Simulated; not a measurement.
Consider B in a hypothetical dense structure (space group Cmce, No. 64; a = 2.938 Å, b = 5.324 Å, c = 3.264 Å), not the icosahedral, semiconducting boron found at ambient pressure.

(Cell as relaxed with PBE.)

Levels (PAW): PBE (420 eV, no spin-orbit coupling); PBEsol (420 eV, scalar-relativistic without spin-orbit coupling).

Each level relaxes its own structure.

| base | PBE | PBEsol |
|---|---|---|
| volume per atom | 6.38 Å³ | 6.30 Å³ |
| band gap | zero | zero |

It is then changed as follows: a negative pressure of −2 GPa.

| quantity | PBE | PBEsol |
|---|---|---|
| shortest interatomic distance | 1.766 Å | 1.762 Å |
| band gap | zero | zero |

PBE's shortest interatomic distance lies 0.004 Å above PBEsol's (0.2 %); the two agree on the band gap. Neither level is exact; PBEsol is the comparison here, not a measurement.

Each relaxation kept the symmetry of its starting cell; stability was not tested.
